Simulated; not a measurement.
Start of a relaxation of Ga(N,P) alloy cell Ga8N7P (wurtzite start), prepared with a machine-learned potential:

```xyz
16
Lattice="6.6811 0.0000 0.0000 0.0000 5.7542 -0.0021 0.0000 -0.0020 5.3223" Properties=species:S:1:pos:R:3 pbc="T T T"
Ga    -0.2244     2.0392     0.0648
Ga     3.5649     2.0392     0.0648
Ga     1.6703     4.4892     0.0425
Ga     5.0108     4.8615     0.0313
Ga     1.6703     0.9354     2.3286
Ga     5.0108     0.9564     2.6770
Ga     3.3765     3.8503     2.6755
Ga    -0.0360     3.8503     2.6755
N     -0.0939     1.9663     2.0124
N      3.4344     1.9663     2.0124
N      1.6703     4.6403     1.9964
N      5.0108     4.8334     2.0187
P      1.6703     0.9410     4.6916
N      5.0108     0.9602     4.6568
N      3.4393     3.8452     4.6665
N     -0.0987     3.8452     4.6665
```

Computed with PBE (plane waves to 420 eV, PAW). No spin–orbit coupling. Its k-point mesh 3×4×4, Fermi–Dirac width 0.01 eV.

Held fixed: nothing of the cell; free forces relaxed under 0.03 eV/Å.

Task: What does it relax into, and how much energy is released?

Result: The energy falls by 0.145 eV, and the end has space group Pm, which the start had and the run cannot lower.

```xyz
16
Lattice="6.6161 0.0000 0.0000 0.0000 5.7120 -0.0041 0.0000 -0.0038 5.3789" Properties=species:S:1:pos:R:3 pbc="T T T"
Ga    -0.1824     1.9994     0.0500
Ga     3.4905     1.9994     0.0500
Ga     1.6540     4.5015     0.0472
Ga     4.9621     4.8253     0.0320
Ga     1.6540     0.9468     2.3810
Ga     4.9621     0.9529     2.7250
Ga     3.3290     3.8090     2.7233
Ga    -0.0209     3.8090     2.7233
N     -0.0656     1.9366     2.0162
N      3.3736     1.9366     2.0162
N      1.6540     4.6624     2.0187
N      4.9621     4.7805     2.0464
P      1.6540     0.9295     4.6756
N      4.9621     0.9487     4.7117
N      3.3870     3.8160     4.7230
N     -0.0789     3.8160     4.7230
```
